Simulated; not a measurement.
Surface energy of the (210) surface of bcc Mo in its 1x1 cell, outermost plane spacing 0.71 Å in the ideal cut, worked from total energies, which count from the potentials' own zero.

These are PBE (plane waves to 420 eV, PAW) values and carry that method's errors.

Slab: 15 atoms, 9.9 Å thick at the start (thin: gaps and levels are the slab's own); k 12x6x1, smearing 0.1 eV, dipole-corrected; all atoms relaxed; held to the start's symmetry, so lower structures may exist; no spin, no spin-orbit, no U.

```json
[
 {"quantity": "slab, Mo15", "value": "-74331.5386 eV"},
 {"quantity": "bulk cell, Mo, on the slab's in-plane mesh", "value": "-4956.0219 eV"},
 {"quantity": "area of one face", "value": "22.340 Å²"}
]
```

### Question
What surface energy follows, as the mean over the slab's two faces?

### Answer
the slab holds N = 15 bulk cells, so E(slab) − N·E(bulk) = 8.789 eV. Divided by 2A = 44.68 Å² this is 196.7 meV/Å², and with 1 eV/Å² = 16.02 J/m², γ = 3.15 J/m².
